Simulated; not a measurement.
Take LiH in the rock salt structure (space group Fm-3m, No. 225; a = 4.007 Å) as the base. Axes: x, y, z lie along the cube axes.

(Cell as relaxed with PBE.)

Levels (PAW, earlier PAW set): PBE (420 eV, without spin-orbit coupling); r2SCAN (500 eV, spin-orbit coupling left out).

Each level relaxes its own structure.

```
base                     PBE   r2SCAN
-------------------  -------  -------
volume per atom      8.04 Å³  8.02 Å³
lattice parameter a  4.007 Å  4.004 Å
band gap             2.98 eV  3.63 eV
```

Modification: strain tensor (xx, yy, zz, yz, xz, xy) = (+1.62, −0.14, +0.94, −1.84, −0.19, −0.78) %; the atoms relax in the strained cell.

```tsv
quantity	PBE	r2SCAN
band gap	2.81 eV	…
stress (xx, yy, zz, yz, xz, xy; compression positive)	(-1.38, -0.17, -0.88, 1.77, 0.12, 0.72) GPa	…
electron mass	0.12 mₑ along k, 1.0 mₑ across (at X)	…
energy relative to the base (free energy F)	+2.7 meV/atom	…
```

Problem. Given the PBE results, estimate those of r2SCAN.

Solution. 
- band gap, r2SCAN: 3.45 eV
- stress (xx, yy, zz, yz, xz, xy; compression positive), r2SCAN: (-1.38, -0.15, -0.88, 1.88, 0.13, 0.77) GPa
- electron mass, r2SCAN: 0.13 mₑ along k, 0.98 mₑ across (at X)
- energy relative to the base (free energy F), r2SCAN: +2.9 meV/atom

PBE's band gap lies 0.64 eV below r2SCAN's. Neither level is exact; r2SCAN is the comparison here, not a measurement.

Masses are band curvatures over ±0.01 Å⁻¹ around the edge. Along k means along the line from Γ to the band edge. No phonon test of stability was made.
